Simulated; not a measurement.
Here is the system:

```
YCu
1.0
    3.33917     0.00000     0.00000
    0.00000     4.72230     0.00000
    0.00000     2.36115     2.47188
Y Cu
1 1
Direct
  0.00000   0.00000   0.00000
  0.50000   0.50000   0.00000
```

No spin polarisation.

The values are results of PBEsol (PAW, no spin-orbit coupling), not measurements. k-mesh 17×17×17 (Γ-centred); smearing 0.1 eV (Fermi–Dirac).

### Question
Predict the in-plane stress, band gap and space group.

### Answer
- Mean in-plane stress (compression positive): +3.9 GPa
- Band gap: zero
- Space group: Cmmm (No. 65)

The cells carry an imposed strain or load. Stability against distortions was not tested. All final runs are without spin polarisation. The cell was made from YCu in the CsCl type structure (space group Pm-3m, No. 221) by this change: biaxial strain −2.51 %, plane normal [110], relaxed out of plane.
